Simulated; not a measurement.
The reference is ZrS$_{2}$ in the CdI2 type structure (space group P-3m1, No. 164; a = 3.578 Å, c = 5.540 Å; layered, stacked along the Cartesian z axis). Axes: x lies along a and z along c of the hexagonal cell.

Modification: the cell is compressed by 0.33 % along x with no lateral relaxation; the atoms relax in the strained cell.

Levels (PAW): PBEsol-D3(BJ) (420 eV, no SOC); PBEsol+SOC (420 eV, noncollinear with spin-orbit coupling).

The geometry is relaxed with PBEsol-D3(BJ).

| Item | Value |
|---|---|
| PBEsol-D3(BJ) lowest conduction level above the VBM at special points | M₂ 0.27 eV; L₂ 0.28 eV; V₂ 0.51 eV; Y₂ 0.52 eV |
| PBEsol-D3(BJ) gap character | indirect, Γ → M₂ |
| PBEsol-D3(BJ) valence-band top at Γ | 0.00, -0.34, -0.36 eV |
| PBEsol-D3(BJ) smallest direct gap | 1.21 eV |

With PBEsol+SOC at the same geometry, the lowest conduction level above the VBM at special points becomes M₂ 0.26 eV; L₂ 0.27 eV; V₂ 0.51 eV; Y₂ 0.51 eV (PBEsol-D3(BJ): M₂ 0.27 eV; L₂ 0.28 eV; V₂ 0.51 eV; Y₂ 0.52 eV); the gap character remains indirect, Γ → M₂; the valence-band top at Γ (three highest Kramers pairs, from the VBM) changes from 0.00, -0.34, -0.36 eV to 0.00, -0.31, -0.41 eV; the smallest direct gap shrinks by 0.014 eV to 1.19 eV.

Single points use the geometry relaxed with PBEsol-D3(BJ). Differences between runs with and without spin-orbit coupling are approximate. Whether these cells are dynamically stable was not tested. ZrS2 is a semiconductor with a much larger measured gap. The gap here is too small both because the functional is semilocal and because PBEsol-D3(BJ) overbinds the crystal: its a and c are clearly shorter than measured, and compression narrows the gap. Labels are those of the standard path for the strained cell's space group, C2/m: M₂ is an L point of the hexagonal cell, and Y₂ an M point.
